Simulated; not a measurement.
Starting structure for a constructed model of the (111) surface of fcc Ag, p(2x2), one Ag adatom (bottom of the slab: a bare face, its two planes held).

```
CELL_PARAMETERS angstrom
      5.86677     0.00000     0.00000
     -2.93338     5.08077     0.00000
      0.00000     0.00000    30.50000
ATOMIC_POSITIONS crystal
  Ag 0.16667 0.83333 0.26269
  Ag 0.16667 0.33333 0.26269
  Ag 0.66667 0.83333 0.26269
  Ag 0.66667 0.33333 0.26269
  Ag 0.33333 0.66667 0.34122
  Ag 0.33333 0.16667 0.34122
  Ag 0.83333 0.66667 0.34122
  Ag 0.83333 0.16667 0.34122
  Ag 0.50000 0.50000 0.41975
  Ag 0.50000 0.00000 0.41975
  Ag 0.00000 0.50000 0.41975
  Ag 0.00000 0.00000 0.41975
  Ag 0.66667 0.33333 0.49827
  Ag 0.66667 0.83333 0.49827
  Ag 0.16667 0.33333 0.49827
  Ag 0.16667 0.83333 0.49827
  Ag 0.83333 0.16667 0.57680
  Ag 0.83333 0.66667 0.57680
  Ag 0.33333 0.16667 0.57680
  Ag 0.33333 0.66667 0.57680
  Ag 0.00000 0.00000 0.65533
  Ag 0.00000 0.50000 0.65533
  Ag 0.50000 0.00000 0.65533
  Ag 0.50000 0.50000 0.65533
  Ag 0.16667 0.83333 0.73731
```

Calculation: PBE (plane waves to 420 eV, PAW).

Model: 25-atom slab, 14.5 Å thick at the start with caps and adatoms, 8x8x1 mesh, Fermi-Dirac 0.1 eV, dipole correction, 8 atoms held, the rest relaxed; symmetry of the start imposed; no spin, no spin-orbit, no U. Held atoms (counted from 1): 1, 2, 3, 4, 5, 6, 7, 8.

Problem. Which atoms move most when this structure relaxes, how far, and what energy is gained?

Solution. the energy falls by 0.20 eV. In PBE it lies 0.06 eV a 1x1 cell over the lowest computed structure of the same composition (one added row of Ag in 4). Moves over a fifth of the largest (Å, atoms counted from 1):

```tsv
atom	Δx	Δy	Δz
Ag25	0.00	0.00	-0.39
```

Path of the relaxation:

```tsv
step	E − E_final (eV)	largest force component (eV/Å)
1	0.203	0.986
2	0.055	0.621
3	0.030	0.437
4	0.006	0.230
5	0.000	0.008
6	0.000	0.008
```
